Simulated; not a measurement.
Polymorphs of ScAl₃, PBEsol, DFPT electron-phonon coupling, linearised Boltzmann equation; geometry: relaxed with this functional, without spin-orbit coupling.
- Pm-3m, primitive cell of 4: a = 4.072 Å, b = 4.072 Å, c = 4.072 Å, α = 90.00°, β = 90.00°, γ = 90.00°
- I4/mmm, primitive cell of 4: a = b = c = 5.206 Å, α = β = 134.96°, γ = 65.59°

| Space group | volume per atom (Å³) | resistivity at 300 K | mean free path at 300 K | electron-phonon coupling λ | logarithmic mean phonon energy |
|---|---|---|---|---|---|
| Pm-3m | 16.9 | [?] | 22 nm | 0.196 | 29 meV |
| I4/mmm | 17.4 | [?] | 9.7 nm | 0.33 | 25 meV |

Q: Complete the blanks.

A: 
- Pm-3m, resistivity at 300 K: 6.4 μΩ·cm
- I4/mmm, resistivity at 300 K: 10.9 μΩ·cm

Metals; harmonic phonons alone scatter; means over directions. The mean free path is weighted by the current that each state carries. Halving the electron mesh moves these values by up to 8 %; q meshes are mostly untested. Some of the runs warned that the eigensolver left states short of its tolerance. Spin-orbit coupling is left out.

Computed structure with no diffraction record at hand here (it may be known, metastable or hypothetical): ScAl3 (I4/mmm), ScAl3 (Pm-3m).
